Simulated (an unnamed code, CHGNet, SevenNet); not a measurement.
## Sb₂Se₃ (model structure, started from the A-La2O3 type, P-3m1, No. 164, 5 atoms in the cell): equilibrium lattice constant a by level of theory

No measured value is used here.

| level (code) | value (Å) |
|---|---|
| CHGNet 0.3.0 | 4.035 |
| SevenNet-0 | 4.096 |
| SevenNet-l3i5 | 4.086 |
| LDA (unnamed code) | 3.977 |
| PBE (unnamed code) | 4.070 |
| PBEsol (unnamed code) | 4.003 |
| r²SCAN (unnamed code) | 4.044 |

CHGNet 0.3.0: the layers came apart in the relaxation (c = 19.02 Å, against 10.55 Å in PBE), so its a is that of nearly isolated layers, not of the bulk crystal. Cutoffs differ between the levels. The unnamed code's density-functional and Hartree–Fock values are scalar-relativistic unless marked +SOC, with PAW data made under PBE.

Machine-learned potentials (CHGNet 0.3.0, SevenNet-0, SevenNet-l3i5) are trained on DFT data: a solid inside that data is no test of them.

A model structure was made by putting elements into a prototype or built by hand; it is no filed structure, need not be a known phase, and can be a saddle point held by its symmetry.

The unnamed code is a first-principles code.
